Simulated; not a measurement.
PdSeS (P2₁2₁2₁, No. 19, 12 atoms in the cell; start mp-1219871): band gap by level of theory

No measured value is used here.

```json
[
 {"level (code)": "LDA", "value (eV)": "0.00"},
 {"level (code)": "PBEsol+SOC", "value (eV)": "0.00"},
 {"level (code)": "HSE06+SOC", "value (eV)": "(withheld)"},
 {"level (code)": "PBE0", "value (eV)": "0.99"}
]
```

### Question
Some entries are withheld; supply them.

### Answer

- HSE06+SOC, value (eV): 0.33 (indirect)

Computed values are for a static lattice. Spin–orbit coupling is included only where a level's name says +SOC; with heavier elements it mostly lowers gaps and can invert bands. A gap of zero means that the bands touch or overlap; how far they overlap is not shown.  LDA, PBEsol+SOC: the run has no spin polarisation, so it can have missed a magnetic state. Values are at the PBE-D3(BJ) cell. Cutoffs and k meshes differ between the levels. The program's density-functional and Hartree–Fock values are scalar-relativistic unless marked +SOC, with PAW data made under PBE.

A start named mp-… is a Materials Project structure, which need not be a measured phase.
